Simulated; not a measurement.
A set of cells, compared by their work function (top / bottom face where they differ).

Cell A: a slab of Rh (fcc, Fm-3m) cut along (111), 18 atoms, hexagonal cell of 4.65 Å (18.7 Å²), symmetry P1, 9.6 Å thick under 16 Å of vacuum, in-plane vectors held at the crystal's; planes from bottom to top: Rh3 × 4 | H | H3O2; added, foreign or displaced atoms, above the top plane: H2O bound through O to 1 Rh at 2.47 Å; H2O bound through H to 1 Rh at 2.11 Å; spin state with PBE: run without spin, k-point mesh 11×11×1.
```
CELL_PARAMETERS angstrom
      4.64819     0.00000     0.00000
     -2.32409     4.02545     0.00000
      0.00000     0.00000    25.88857
ATOMIC_POSITIONS crystal
  Rh 0.67035 0.67399 0.30965
  Rh 0.00443 0.00787 0.39345
  Rh 0.33865 0.34418 0.47690
  Rh 0.67021 0.67309 0.56491
  Rh 0.33700 0.00719 0.30938
  Rh 0.67044 0.34025 0.39349
  Rh 0.00106 0.67306 0.47718
  Rh 0.33758 0.00787 0.55867
  Rh 0.00364 0.34064 0.30943
  Rh 0.33666 0.67465 0.39339
  Rh 0.67180 0.00545 0.47711
  Rh 0.00371 0.34032 0.56028
  O  0.65738 0.64842 0.66029
  H  0.89234 0.77800 0.67212
  H  0.55186 0.77791 0.67210
  O  0.32338 0.98051 0.67800
  H  0.44739 0.22846 0.67943
  H  0.30726 0.94840 0.63949
```

Cell B: a slab of Rh (fcc, Fm-3m) cut along (111), 18 atoms, hexagonal cell of 4.65 Å (18.7 Å²), symmetry P1, 10.7 Å thick under 16 Å of vacuum, in-plane vectors held at the crystal's; planes from bottom to top: Rh3 × 4 | H3O2 | H; added, foreign or displaced atoms, above the top plane: H2O bound through O to 1 Rh at 2.49 Å; H2O with no bond to the solid, its O 3.28 Å from the nearest Rh; spin state with PBE: run without spin, k-point mesh 11×11×1.
```xyz
18
Lattice="4.6482 0.0000 0.0000 -2.3241 4.0254 0.0000 0.0000 0.0000 26.6378" Properties=species:S:1:pos:R:3 pbc="T T T"
Rh     1.5495     2.6121     7.9975
Rh     0.0014    -0.0691    10.1703
Rh     0.7780     1.2778    12.3359
Rh     1.5484     2.6103    14.5554
Rh     1.5494    -0.0711     7.9948
Rh     2.3246     1.2701    10.1700
Rh     3.0932     2.6126    12.3327
Rh     1.5485    -0.0723    14.4815
Rh    -0.7744     1.2707     7.9957
Rh    -0.0009     2.6130    10.1700
Rh     0.7783     3.9512    12.3325
Rh    -0.7749     1.2713    14.4906
O      1.5492     2.7105    17.0404
H      2.3483     3.2774    17.1867
H      0.7503     3.2776    17.1873
O      1.5492     0.1315    17.7589
H      1.5493     1.0723    17.4028
H     -0.7747     4.2703    18.7240
```

All numbers come from an electronic-structure code, plane waves with PAW, its PAW set soft_1, cutoff 420 eV, 500 eV for r2SCAN. The structures are at rest with PBE+D3(BJ), within the held lattices; other levels are single points on them. Neutral cells; Fermi-Dirac smearing of at most 0.10 eV in the solids, energies taken to zero width. The lattices are those relaxed with PBE+D3(BJ), so at other levels the solids can be strained, which adds to the spread. No structure search was made; lower ones may exist. The d electrons get no Hubbard U. No correction for cell size. Spin-orbit coupling is left out. A dispersion term ran beside these levels; it doesn't touch the electrons. Vacuum level less Fermi level; the slabs are metallic.

### Question
Predict the work function (top / bottom face where they differ) (eV) of each cell with r2SCAN.

### Answer
```tsv
cell	r2SCAN
A	4.40 / 5.16
B	1.65 / 5.16
```

With r2SCAN the top face's value of A exceeds that of B by 2.75 eV.

### Question
Does the picture change with the functional?

### Answer
```tsv
cell	PBE
A	4.42 / 5.16
B	1.84 / 5.16
```

With PBE the top face's value of A exceeds that of B by 2.58 eV.
